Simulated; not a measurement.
We consider MgO2H2 (P-3m1, No. 164), described by rVV10 (PAW).

Settings: plane-wave cutoff 520 eV, 12×12×8 k mesh (along the axes of the cell as run), Fermi–Dirac smearing 0.01 eV, scalar-relativistic PAW data made under PBE.

Cell (relaxed at this level):

```
CELL_PARAMETERS angstrom
      1.58873    -2.75177     0.00000
      1.58873     2.75177     0.00000
      0.00000     0.00000     4.67945
ATOMIC_POSITIONS crystal
  Mg 0.00000 0.00000 0.00000
  H  0.33333 0.66667 0.43052
  H  0.66667 0.33333 0.56948
  O  0.33333 0.66667 0.22294
  O  0.66667 0.33333 0.77706
```

Task: Give the computed bulk modulus, band gap and pressure derivative B′ of the bulk modulus.

Result: 
- bulk modulus: 48.5 GPa
- band gap: 4.18 eV (direct)
- pressure derivative B′ of the bulk modulus: 8.3

Note: the bulk modulus comes from volumes at which shape and atoms were relaxed.

The computed numbers hold no vibrational or temperature effects.

The result took about 2.1 core-minutes (a rough figure).
